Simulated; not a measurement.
# Response to strain in CsPbCl3

The parent structure is CsPbCl3 in the cubic perovskite structure (space group Pm-3m, No. 221; a = 5.6188 Å). Axes: x, y, z lie along the cube axes.

Strains are applied to the cell and any free atomic positions relax; under biaxial strain the out-of-plane vector relaxes too; under stress the whole cell relaxes.

Computed with PBEsol (plane waves to 420 eV, PAW, no spin-orbit coupling).

Notes on the quantities. pressure: mean of the normal stresses, compression positive.

```json
[
 {"change": "base", "pressure": "0.00 GPa", "volume per atom": "35.48 Å³", "gap character": "–", "hole mass": "0.17 mₑ (at R)"},
 {"change": "biaxial strain −4.69 %, plane normal [001], relaxed out of plane", "pressure": "2.76 GPa", "volume per atom": "32.69 Å³", "gap character": "direct at A", "hole mass": "0.15 mₑ out of plane, 0.12 mₑ in plane (at R)"},
 {"change": "biaxial strain −4.77 %, plane normal [110], relaxed out of plane", "pressure": "1.61 GPa", "volume per atom": "33.64 Å³", "gap character": "direct at T", "hole mass": "–"},
 {"change": "biaxial strain −0.53 %, plane normal [111], relaxed out of plane", "pressure": "0.08 GPa", "volume per atom": "35.36 Å³", "gap character": "direct at T", "hole mass": "0.17 mₑ (at R)"},
 {"change": "uniaxial strain ε_zz = +1.05 %", "pressure": "-0.25 GPa", "volume per atom": "35.85 Å³", "gap character": "direct at A", "hole mass": "0.19 mₑ along z, 0.18 mₑ across (at R)"},
 {"change": "uniaxial stress, 3 GPa tension along z", "pressure": "–", "volume per atom": "37.87 Å³", "gap character": "direct at A", "hole mass": "0.32 mₑ along z, 0.17 mₑ across (at R)"}
]
```

With Pb present, leaving out spin-orbit coupling can change the band edges. Effective masses come from finite differences of ±0.01 Å⁻¹. Beyond what the load breaks, stability against distortions was not tested. Many cubic perovskites are stable only at high temperature; tilts and polar distortions were not tested. This is not the structure that CsPbCl3 has at room temperature and ambient pressure. k-point labels under gap character follow each cell's own Brillouin zone. The R given with the hole masses is the cubic parent's label; the same point is called A or T in the strained cells.

The program is a code for electronic structure.
